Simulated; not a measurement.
CdS in the zinc blende type, held in plane at the (001) lattices named and relaxed along the normal. Left out are strains over 5 % and unequal in-plane strains.

Values marked by level come from PBE (plane waves to 420 eV, PAW); r2SCAN (plane waves to 500 eV, PAW); PBE with spin-orbit coupling (plane waves to 420 eV, PAW); HSE06 (plane waves to 420 eV, PAW); HSE06 with spin-orbit coupling (plane waves to 420 eV, PAW). Geometries and values that name no level are of the first. Values not marked SOC have no spin–orbit coupling; PBE gaps are too small against experiment. HSE06 ran on meshes of its own (5×5×3, 5×5×4, 4×4×3); its edges and gaps are taken over the mesh and over extra points off it, mostly where PBE has its edges.

```tsv
in-plane lattice of	in-plane strain (%)	strain along the normal (%)
MgS	-3.840	5.24
AlAs	-3.310	4.55
ZnSe	-3.250	4.47
Ge	-2.680	withheld
CdS -1 %	-1.000	1.43
InP	0.5900	-0.80
CdS +1 %	1.000	-1.39
HgS	1.130	-1.58
CdSe -3 %	1.440	-2.02
CdSe -2 %	2.480	-3.56
CdSe	4.570	-6.76
```

Fit y = a + b x to the rows shown by least squares, with x the second column and y the third, and predict the withheld row.

The fit gives a = -0.069 and b = -1.41, with a root-mean-square miss of 0.108 on the rows shown. At x = -2.680 it predicts 3.71; the run gives 3.72, a miss of -0.01.
